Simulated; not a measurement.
Consider ZrSe2 in the CdI2 type structure (space group P-3m1, No. 164; layered, stacked along the Cartesian z axis; relaxed with 0.1 eV smearing).

```yaml
crystal:
  lattice:
    - [3.65982, 0.00000, 0.00000]
    - [-1.82991, 3.16950, 0.00000]
    - [0.00000, 0.00000, 5.84124]
  atoms:
    - { symbol: Zr, position: [0.00000, 0.00000, 0.00000] }
    - { symbol: Se, position: [0.33333, 0.66667, 0.27535] }
    - { symbol: Se, position: [0.66667, 0.33333, 0.72465] }
```

Cartesian axes are those of the cell as printed.

Method: PBEsol-D3(BJ) (PAW, no spin-orbit coupling).

Before the change:

| Quantity | Value |
|---|---|
| Shortest interatomic distance | 5.018 bohr |

Modification: uniaxial strain ε_xx = −2.50 %, all other strain components held at zero, atoms relaxed at fixed cell.

How does this affect the largest internal atomic displacement?

The largest internal atomic displacement is 0.025 Å.

Predict the new shortest interatomic distance.

The shortest interatomic distance falls by 0.025 bohr, from 5.018 bohr to 4.993 bohr.

How does this affect the energy relative to the base?

The energy increases by 5.2 meV/atom.

What does the calculation give for the stress after the change?

The stress (xx, yy, zz, yz, xz, xy; compression positive) amounts to (3.0, 0.6, 0.4, -0.2, 0.0, 0.0) GPa.

Whether these cells are dynamically stable was not tested. The final runs are not spin-polarised.
